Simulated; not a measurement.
Consider the surface energy of the W(110) slab, the mean of its two faces. Reaction: 4 W (bcc) → cell A.

A: a slab of W (bcc, Im-3m) cut along (110), 4 atoms, oblique cell of 3.18 × 2.76 Å (7.2 Å²), symmetry Cmme, 6.6 Å thick under 16 Å of vacuum, in-plane vectors held at the crystal's; planes from bottom to top: W × 4; all atoms within 0.5 Å of the crystal's sites, so no reconstruction; spin state with PBE: run without spin.

Method: PAW, neutral cells at 0 K with nuclei at rest, on structures from PBE. The program runs with its default PAW set. Other levels take these structures. The lattices are those relaxed with PBE, so at other levels the solids can be strained, which can shift their values either way. The PBE and r2SCAN runs included a dispersion term (D3(BJ) and D4), which is taken off here; the other levels were run without one. Spin-orbit coupling is left out.

Measured surface energy, not of this face alone: 3.27 J/m² (averaged over many facets (from liquid surface tension); sources disagree; as tabulated in arXiv:1904.00263). It is no value for one ideal face, so it sets the scale and ranks no level.

Q: What do the levels (PBE, LDA, PBEsol, RPBE, r2SCAN) give beside the measured value?

A: 
```json
[
 {"Method": "PBE", "computed (J/m²)": "3.27", "computed less measured": "0.00"},
 {"Method": "LDA", "computed (J/m²)": "3.67", "computed less measured": "0.40"},
 {"Method": "PBEsol", "computed (J/m²)": "3.59", "computed less measured": "0.32"},
 {"Method": "RPBE", "computed (J/m²)": "3.09", "computed less measured": "-0.18"},
 {"Method": "r2SCAN", "computed (J/m²)": "3.56", "computed less measured": "0.29"}
]
```

The levels span 0.58 J/m², from RPBE (3.09) to LDA (3.67).
